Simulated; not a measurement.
Start of a relaxation of fluorite-type NiSi2 (1 1 1) on zinc-blende GaP (1 1 1) (film strained to the substrate, started from cuts of the bulks and a machine-learned relaxation; slabs Ga5P5 and Ni3Si6, which can lie off the formulas; of A or B type as the cell shows), prepared with a machine-learned potential:

```yaml
crystal:
  lattice:
    - [3.89423, 0.00000, -0.06480]
    - [-1.94711, 3.37250, 0.06607]
    - [-0.14413, -0.28139, 25.59996]
  atoms:
    - { symbol: Ga, position: [0.82897, 0.22667, 0.11380] }
    - { symbol: Ga, position: [0.17241, 0.87923, 0.23743] }
    - { symbol: Ga, position: [0.51678, 0.54746, 0.36105] }
    - { symbol: Ga, position: [0.88020, 0.22172, 0.48459] }
    - { symbol: Ga, position: [0.25341, 0.89381, 0.60720] }
    - { symbol: P, position: [0.73437, 0.25616, 0.02002] }
    - { symbol: P, position: [0.16411, 0.89202, 0.14401] }
    - { symbol: P, position: [0.50986, 0.54598, 0.26796] }
    - { symbol: P, position: [0.85565, 0.21530, 0.39201] }
    - { symbol: P, position: [0.22028, 0.88771, 0.51625] }
    - { symbol: Ni, position: [0.40140, 0.78279, 0.69847] }
    - { symbol: Ni, position: [0.04515, 0.10478, 0.81596] }
    - { symbol: Ni, position: [0.84932, 0.53423, 0.93523] }
    - { symbol: Si, position: [0.70746, 0.45407, 0.66793] }
    - { symbol: Si, position: [0.04897, 0.13642, 0.72733] }
    - { symbol: Si, position: [0.38423, 0.78845, 0.78908] }
    - { symbol: Si, position: [0.74843, 0.45649, 0.84877] }
    - { symbol: Si, position: [0.14882, 0.17134, 0.90681] }
    - { symbol: Si, position: [0.40888, 0.63003, 0.98626] }
```

All values below come from PBE (plane waves to 420 eV, PAW). No spin–orbit coupling; the runs are not spin-polarised. Its k-point mesh 9×9×1, Fermi–Dirac width 0.05 eV.

Held fixed: cell quantities a, b, gamma; free forces relaxed under 0.04 eV/Å.

Task: What does it relax into, and how much energy is released?

Result: The energy falls by 0.462 eV, and the end has space group P1.

```yaml
crystal:
  lattice:
    - [3.89096, 0.00182, -0.17221]
    - [-1.94404, 3.37079, 0.16688]
    - [-0.84831, 0.07498, 25.71800]
  atoms:
    - { symbol: Ga, position: [0.77192, 0.28378, 0.11292] }
    - { symbol: Ga, position: [0.16353, 0.91288, 0.23678] }
    - { symbol: Ga, position: [0.54670, 0.55529, 0.36074] }
    - { symbol: Ga, position: [0.93096, 0.19654, 0.48504] }
    - { symbol: Ga, position: [0.31449, 0.84136, 0.60720] }
    - { symbol: P, position: [0.80620, 0.21503, 0.02208] }
    - { symbol: P, position: [0.11932, 0.94199, 0.14373] }
    - { symbol: P, position: [0.50952, 0.57318, 0.26783] }
    - { symbol: P, position: [0.89273, 0.21554, 0.39192] }
    - { symbol: P, position: [0.27704, 0.85669, 0.51636] }
    - { symbol: Ni, position: [0.35200, 0.82036, 0.69855] }
    - { symbol: Ni, position: [0.06271, 0.11652, 0.81822] }
    - { symbol: Ni, position: [0.79451, 0.47459, 0.93971] }
    - { symbol: Si, position: [0.66964, 0.49462, 0.66200] }
    - { symbol: Si, position: [0.03005, 0.14673, 0.72678] }
    - { symbol: Si, position: [0.38547, 0.79264, 0.78862] }
    - { symbol: Si, position: [0.74109, 0.44171, 0.85012] }
    - { symbol: Si, position: [0.10361, 0.11457, 0.90966] }
    - { symbol: Si, position: [0.40721, 0.63065, 0.98192] }
```
